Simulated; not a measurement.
Terminations of the (111) face of rock-salt AgCl against the chemical potential of Cl. Δμ(Cl) runs from -0.90 eV (Ag-rich) to 0 (Cl-rich), a span set by the bulk's formation energy; reservoirs: fcc Ag, ½ Cl2(g). Values are surface energies in J/m², without vibrational terms. Labels give the top and bottom planes; both are relaxed 1×1 cells of a polar face, and reconstructions and other terminations are not in the comparison. A value below zero means that, at this level and without the entropy of the gas, the crystal would gain energy by taking up Cl and making more of this surface, so bulk AgCl is not stable against it there.

Level of theory: PBE (plane waves to 420 eV, PAW).

| Δμ(Cl) (eV) | Cl / Cl (excess 1 Cl) | Ag / Ag (excess 1 Ag) |
|---|---|---|
| -0.90 | 0.39 | 1.30 |
| -0.72 | 0.28 | 1.41 |
| -0.54 | 0.17 | 1.51 |
| -0.36 | 0.07 | 1.62 |
| -0.18 | -0.04 | 1.73 |
| 0.00 | -0.14 | 1.83 |
